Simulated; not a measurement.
Step 4 of the relaxation of Zn on the B site + 1 H in zinc-blende BN, charge 0: positions (Å) and forces (eV/Å). Level of theory: PBE, PAW (plane waves to 420 eV). 2×2×2 shifted k-points, no spin polarisation. The relaxation began from host sites, with small random moves. Other starts of this defect can end lower.

```
65
Lattice="7.2497 0.0000 0.0000 0.0000 0.0000 -7.2497 0.0000 7.2497 0.0000" Properties=species:S:1:pos:R:3:forces:R:3 pbc="T T T"
Zn     0.0117    -0.0015    -0.0104   -0.2238    0.2359    0.2239
B     -0.0358     1.8526    -1.8396    0.0237   -0.0531    0.0572
B      1.8410     1.8528     0.0374   -0.0524   -0.0564   -0.0243
B      1.8649     0.0706    -1.8630   -0.0119    0.0863    0.0157
N      0.9036     2.7289    -0.9022    0.0045    0.0186    0.0002
N      0.9061     0.9262    -2.7223    0.0080    0.0106   -0.0389
N      2.7239     0.9265    -0.9042    0.0358    0.0087   -0.0125
N      2.7183     2.7314    -2.7167    0.0240    0.0231   -0.0241
B      0.0005     3.6298     0.0011   -0.0155   -0.0227    0.0110
B     -0.0601     5.3960    -1.8633   -0.0930    0.0120    0.0212
B      1.8650     5.3961     0.0620   -0.0186    0.0112    0.0802
B      1.8116     3.6029    -1.8100   -0.0366   -0.0418    0.0366
N      1.0808     6.1808    -1.0787    0.0953   -0.1103   -0.1019
N      0.8899     4.5110    -2.7477    0.0092    0.0124    0.0054
N      2.7493     4.5113    -0.8884   -0.0064    0.0072   -0.0018
N      2.7495     6.3705    -2.7475   -0.0122   -0.0106   -0.0009
B      0.0007     0.0101    -3.6293   -0.0157    0.0187   -0.0179
B      0.0333     1.8396    -5.4191   -0.0251   -0.0287   -0.0311
B      1.8195     1.8326    -3.6269   -0.0327   -0.0395    0.0208
B      1.8414     0.0464    -5.4060   -0.0567   -0.0221   -0.0544
N      0.9101     2.7473    -4.5114    0.0142    0.0228    0.0193
N      1.0555     1.0479    -6.2105    0.0187   -0.0361   -0.0449
N      2.7472     0.9217    -4.5076    0.0088   -0.0105    0.0083
N      2.7470     2.7512    -6.3372    0.0101    0.0136   -0.0038
B     -0.0087     3.6220    -3.6367   -0.0109   -0.0074   -0.0040
B     -0.0358     5.4193    -5.4060    0.0231    0.0547   -0.0560
B      1.8116     5.4489    -3.6559   -0.0334    0.0350   -0.0315
B      1.8194     3.6321    -5.4260   -0.0322    0.0123   -0.0433
N      0.9038     6.3565    -4.5299    0.0032    0.0003    0.0179
N      0.9058     4.5367    -6.3325    0.0169   -0.0345    0.0134
N      2.7183     4.5420    -4.5274    0.0252   -0.0168    0.0206
N      2.7243     6.3546    -6.3323    0.0317   -0.0126    0.0138
B      3.6309     0.0102     0.0012    0.0237    0.0192    0.0078
B      3.6283     1.8328    -1.8178   -0.0112   -0.0412    0.0326
B      5.4206     1.8398    -0.0315    0.0305   -0.0268    0.0168
B      5.4077     0.0465    -1.8397    0.0509   -0.0208    0.0578
N      4.5129     2.7477    -0.9087   -0.0170    0.0165   -0.0051
N      4.5093     0.9218    -2.7455   -0.0144   -0.0105   -0.0119
N      6.2120     1.0483    -1.0538    0.0459   -0.0423   -0.0186
N      6.3388     2.7510    -2.7455    0.0092    0.0170   -0.0141
B      3.6382     3.6223     0.0105    0.0090   -0.0106    0.0026
B      3.6574     5.4489    -1.8099    0.0392    0.0374    0.0351
B      5.4076     5.4194     0.0377    0.0553    0.0533   -0.0359
B      5.4278     3.6320    -1.8181    0.0378    0.0147    0.0394
N      4.5316     6.3568    -0.9023   -0.0203   -0.0046    0.0050
N      4.5291     4.5420    -2.7167   -0.0225   -0.0197   -0.0278
N      6.3341     4.5368    -0.9044   -0.0093   -0.0376   -0.0109
N      6.3341     6.3544    -2.7224   -0.0087   -0.0097   -0.0378
B      3.6383     0.0194    -3.6367    0.0076    0.0114    0.0027
B      3.6372     1.8243    -5.4344    0.0243   -0.0333   -0.0385
B      5.4361     1.8243    -3.6358    0.0370   -0.0366   -0.0202
B      5.4206    -0.0223    -5.4190    0.0307    0.0242   -0.0289
N      4.5329     2.7275    -4.5313   -0.0209    0.0233    0.0209
N      4.5346     0.9108    -6.3481   -0.0253    0.0104    0.0175
N      6.3500     0.9106    -4.5330   -0.0195    0.0142    0.0246
N      6.3498     2.7258    -6.3482   -0.0171    0.0253    0.0162
B      3.6252     3.6355    -3.6235    0.0125   -0.0221   -0.0129
B      3.6286     5.4410    -5.4259   -0.0158    0.0285   -0.0427
B      5.4276     5.4409    -3.6269    0.0461    0.0303    0.0210
B      5.4359     3.6233    -5.4344    0.0450   -0.0320   -0.0385
N      4.5131     6.3501    -4.5112   -0.0208   -0.0065    0.0128
N      4.5094     4.5133    -6.3370   -0.0179   -0.0042   -0.0064
N      6.3389     4.5132    -4.5077    0.0026   -0.0038    0.0110
N      6.2121     6.2053    -6.2106    0.0375   -0.0315   -0.0301
H      1.6612    -1.6542    -1.6607    0.0210   -0.0128   -0.0179
```

The cell's energy here lies 0.005 eV above the relaxed end, reached after 6 steps.
